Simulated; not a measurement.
A structure of fluorite-type NiSi2 (0 0 1) on Si0.5Ge0.5, ordered in pairs of (001) planes (0 0 1), Sb on 1 of 2 substrate sites at each interface (film strained to the substrate, faces as cut) off equilibrium:

```xyz
48
Lattice="7.9266 0.0000 -0.0015 0.0000 3.9578 0.0007 -2.3176 -1.3144 29.2067" Properties=species:S:1:pos:R:3 pbc="T T T"
Ge     3.9644     0.0255     5.0751
Ge    -0.0014     0.0227     5.1140
Sb     3.9610     2.0757     0.8645
Ge     0.0004     2.0505     0.7880
Ge     3.9589     0.0361    10.7811
Ge     0.0108     0.0333    10.7688
Ge     3.9659     2.0016     6.5807
Ge    -0.0044     2.0000     6.6007
Sb     3.9679    -0.0206    16.5898
Ge    -0.0727     0.1510    16.4930
Ge     3.9415     2.0223    12.2872
Ge     0.0468     2.0171    12.2578
Si     6.0652     2.0107     2.3651
Si     1.8593     2.0114     2.3689
Si     1.9586     0.0297     3.6684
Si     5.9663     0.0289     3.6646
Si     5.9379     1.9964     8.0298
Si     1.9873     1.9942     8.0176
Si     1.9875     0.0164     9.3382
Si     5.9419     0.0187     9.3521
Si     5.9690     2.0857    13.6534
Si     1.9716     2.0964    13.7525
Si     1.8673     0.1215    15.0676
Si     6.0096     0.1114    14.9631
Ni     5.6116     1.0642    22.7782
Ni     1.6204     1.0682    22.8304
Ni    -0.3133     3.0757    20.2611
Ni     3.6135     3.0974    20.3021
Ni     5.6081     0.9377    27.7697
Ni     1.6422     0.9536    27.6621
Ni    -0.3604    -1.0076    25.2305
Ni     3.6508    -1.0068    25.2337
Si     3.6045     0.9915    21.6123
Si    -0.3415     0.9707    21.5670
Si     5.6200     2.9393    21.4594
Si     1.6279     2.9503    21.5060
Si     5.6916     2.3338    19.0387
Si     1.6227     2.4089    19.0350
Si     3.6297     1.0410    19.0495
Si    -0.2590     0.8828    18.8058
Si     3.6480     0.9736    26.6580
Si    -0.3612     0.9729    26.6548
Si     5.6103    -1.0350    26.6759
Si     1.6433    -1.0214    26.6279
Si     5.6082    -0.9369    24.0790
Si     1.6427    -0.9301    24.1183
Si     3.6302     0.9825    24.1061
Si    -0.3497     0.9784    24.0960
```

The numbers are results of PBE (plane waves to 420 eV, PAW), not measurements. No spin–orbit coupling; the runs are not spin-polarised. Its k-point mesh 4×7×1, Fermi–Dirac width 0.05 eV.

Task: What forces act on the atoms (eV/Å, in the order given), and what is the pressure?

Result: 
```tsv
atom	Fx	Fy	Fz
Ge1	0.007	-0.025	-0.001
Ge2	-0.016	0.019	0.059
Sb3	-0.002	-0.045	0.335
Ge4	-0.014	0.015	0.610
Ge5	-0.059	-0.013	-0.001
Ge6	0.034	-0.016	-0.091
Ge7	-0.015	0.021	0.018
Ge8	0.012	0.012	0.108
Sb9	0.095	-0.422	0.226
Ge10	0.183	-0.391	0.011
Ge11	0.071	0.144	0.041
Ge12	-0.149	0.109	0.056
Si13	-0.035	-0.048	-0.224
Si14	0.044	-0.045	-0.223
Si15	-0.059	0.018	0.417
Si16	0.067	0.019	0.414
Si17	0.033	0.012	-0.307
Si18	-0.021	0.014	-0.286
Si19	0.026	0.060	0.244
Si20	-0.009	0.057	0.283
Si21	-0.012	-0.108	-0.243
Si22	-0.024	-0.126	-0.351
Si23	0.106	0.238	-0.036
Si24	-0.154	0.266	0.073
Ni25	-0.069	-0.678	0.408
Ni26	0.114	-0.614	0.262
Ni27	-0.076	-0.832	0.147
Ni28	-0.011	-0.781	0.078
Ni29	-0.002	0.079	-0.094
Ni30	0.006	0.028	0.063
Ni31	-0.015	0.050	0.820
Ni32	-0.002	0.060	0.731
Si33	-0.004	0.408	-0.399
Si34	0.067	0.427	-0.365
Si35	0.051	0.527	0.375
Si36	0.035	0.421	0.300
Si37	-0.276	0.744	-0.851
Si38	0.086	0.827	-0.811
Si39	0.058	-0.221	-0.349
Si40	-0.034	-0.121	0.114
Si41	-0.052	0.058	0.033
Si42	0.050	0.040	0.010
Si43	0.003	-0.024	-0.183
Si44	-0.007	-0.038	-0.105
Si45	0.038	-0.055	-0.433
Si46	-0.011	-0.045	-0.470
Si47	0.003	-0.033	-0.232
Si48	-0.062	0.006	-0.181
```

Pressure: -0.05 GPa.
